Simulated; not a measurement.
Si (R-3m), r2SCAN with spin-orbit coupling, rigid bands run with an electronic-structure code: Condition of this run: uniaxial stress along [111] of -9 GPa (compression positive) (the target of the relaxation). band gap 0.46 eV, N_c = 5.17e19 cm⁻³ and N_v = 1.04e19 cm⁻³ at 300 K, direction-averaged conductivity masses of 0.314 mₑ (electrons) and 0.319 mₑ (holes). Take k_BT = 0.02585 eV.

**Question.** What built-in voltage has an abrupt junction with N_A = 1e16 and N_D = 1e17 cm⁻³, all dopants ionised?

**Answer.** V_bi = E_g/e − (k_BT/e) ln(N_c N_v/(N_A N_D)) = 0.46 − 0.02585 × 13.20 = 0.12 V. It follows the computed gap one for one.

**Question.** What thermal injection velocity √(2k_BT/πm) limits a ballistic channel?

**Answer.** 9.60e6 cm/s for electrons and 9.53e6 cm/s for holes, a ratio of √(m_h/m_e) = 1.01, for dilute carriers and the averaged masses. The near-equality doesn't hold for a given channel direction: under this tension electrons conduct more easily along [111] than across it, and holes less easily.

**Question.** A film of it is 8 nm thick. Estimate the confinement energies in an infinite well.

**Answer.** ħ²π²/(2m t²) = 0.376 eV·nm²/(m/mₑ × t²) gives 18.7 meV for electrons and 18.4 meV for holes, so the gap would widen to about 0.50 eV. Finite barriers and nonparabolic bands lower this, and with several valleys or bands the heaviest mass along the normal sets the lowest level, not this average.

Rigid, parabolic bands with the computed gap; masses take one relaxation time for all states. Geometry: cell and atoms relaxed with PBEsol.
